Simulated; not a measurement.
# HoPt₃ (Pm-3m, No. 221)

Computed with LDA (PAW).

Settings: plane-wave cutoff 500 eV, 14×14×14 k mesh, Fermi–Dirac smearing 0.1 eV, spin-polarised start, scalar-relativistic PAW data made under PBE.

Cell (relaxed at this level):

```xyz
4
Lattice="4.0192 0.0000 0.0000 0.0000 4.0192 0.0000 0.0000 0.0000 4.0192" Properties=species:S:1:pos:R:3 pbc="T T T"
Ho     0.0000     0.0000     0.0000
Pt     0.0000     2.0096     2.0096
Pt     2.0096     0.0000     2.0096
Pt     2.0096     2.0096     0.0000
```

For HoPt₃ (Pm-3m, No. 221), the magnetic moment (largest site, within a sphere) comes out as 3.81 μB. The band gap comes out as zero (no gap).

Note: the magnetic order was assumed, not searched for or taken from measurement; the 4f shell is treated without U or exact exchange, so its levels and filling can be wrong.

Moments are spin moments.

Spin–orbit coupling is not included.

Computed values are for the static lattice.

Cost on a shared machine: about 8 core-minutes (a rough figure).
